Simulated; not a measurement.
Results of r²SCAN+rVV10 (plane waves, PAW) for P₂O₅ (Fdd2, No. 43).

Numerical settings: plane-wave cutoff 500 eV, 10×10×10 k mesh, Fermi–Dirac smearing 0.05 eV, scalar-relativistic PAW data made under PBE.

Cell (relaxed at this level):

O₅P₂ has the orthorhombic space group Fdd2 (No. 43), Pearson symbol oF56. Conventional cell: a = 8.1422 Å, b = 16.2891 Å, c = 5.1814 Å, α = β = γ = 90.00°. P on 16b has 1 O at 1.449 Å and 3 O at 1.568–1.588 Å (tetrahedral). O1 on 16b is coordinated by 1 P at 1.449 Å. O2 on 8a is surrounded by 2 P at 1.588 Å (bent). O3 on 16b sees 2 P at 1.568–1.588 Å (bent). (Neighbours: up to the widest gap in distance over summed covalent radii, below 1.35, at either atom.)
(The calculation used a cell of 14 atoms; values per cell refer to that cell.)

Question: Predict the band gap.

Answer: 
* **band gap**: 6.41 eV (on the SCF k mesh)

Static lattice: no zero-point or thermal effects.
